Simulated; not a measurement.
## PtSe2: stress against strain

PtSe2 (1T layered, P-3m1, 19.804 Å³/atom and stress up to 0.01 GPa in the relaxed cell, c along z) under an equal strain ε in the (0001) plane with the normal axis free, as in a coherent film. PBE-D3(BJ) in a plane-wave DFT program (PAW, default set), 420 eV, 18×18×12 Γ-centred mesh, Fermi-Dirac smearing 0.10 eV; ions are relaxed, or left where forces stay under 0.02 eV/Å, within the symmetry of each cell. Against the start cell, which lies near the measured one, the relaxed cell differs by -2.9 % in volume and -5.1 % in c; the values below rest on it. Stress is positive for a compressed cell.

Here s stands for strain and y for stress xx.

```csv
strain (%),stress xx (GPa)
-3.00,?
-1.50,2.93
-1.00,1.95
-0.50,0.97
0.00,-0.01
0.50,-0.97
1.00,-1.91
1.50,-2.84
```

### Question
Using a straight line, estimate the missing y at s = -3.00 from the other rows, showing the fit.

### Answer
Means: s 0, y 0.017. About the means, the sum of products is -13.485 and the sum of squares of s is 7.0000; the slope is their ratio. Least squares gives y = 0.017 - 1.9264·s. Residuals (row less fit): 0.023, 0.007, -0.010, -0.027, -0.024, -0.001, 0.033; standard error 0.025 (degrees of freedom: 5). The slope gives the biaxial elastic modulus of this plane = 192.6 ± 0.9 GPa (± standard error of the fit, which holds the terms cut off). At the withheld row, y = 0.017 - 1.9264 × (-3.0) = 5.796 GPa. The calculation gives 5.89 GPa, 0.094 GPa above the prediction (1.1 % of the range of y in the table). The row lies outside the fitted rows, so this is an extrapolation. From the scatter of the fitted rows alone, a prediction at this place has a standard error of 0.039 GPa, so the miss is 2.4 times that.

A polynomial of degree 2 through the 12 other runs of the series gives 5.96 there, above the calculated 5.89, so a quadratic term alone overshoots; higher terms aren't ruled out. This level leaves no gap over 0.05 eV at strain -3.00, -1.50, -1.00, -0.50, 0.00, 0.50, 1.00, 1.50 %. Spin-orbit coupling is left out, which can shift these values for the heavy elements here. Rows are the converged runs of the series near zero and its far end; series whose fitted rows scatter by over a few per cent of the range, as at a crossing or softening among them, aren't shown in this form, nor equations of state whose B0' disagrees with the runs' pressures. Most that stay on the fit to the last digits aren't either.
